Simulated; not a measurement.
Input:

```xyz
3
Lattice="0.0692 4.0455 4.0455 4.0455 0.0692 4.0455 4.1146 4.1146 0.0000" Properties=species:S:1:pos:R:3 pbc="T T T"
K      2.0573     2.0573     1.9956
K      6.1719     6.1719     6.0953
Te     0.0000     0.0000     0.0000
```

No spin polarisation.

The values are results of Kohn–Sham DFT with the PBEsol functional, run with PAW and 420 eV plane waves, scalar-relativistic without spin-orbit coupling, not measurements. Settings: 7×7×7 k-points, 0.05 eV Fermi–Dirac smearing.

### Question
Predict the smallest direct gap, gap character and band gap.

### Answer
```json
{
  "smallest_direct_gap": "2.19 eV",
  "gap_character": "indirect, on the line Γ–Y₀ (0.80 of the way from Γ) → Γ",
  "band_gap": "2.13 eV"
}
```

Spin-orbit coupling, missing from the scalar runs, can matter with Te. The cells carry an imposed strain or load. Stability against distortions was not tested. The cell was made from K₂Te in the anti-fluorite structure (space group Fm-3m, No. 225) by this change: tensor shear ε_xy = +1.71 %.
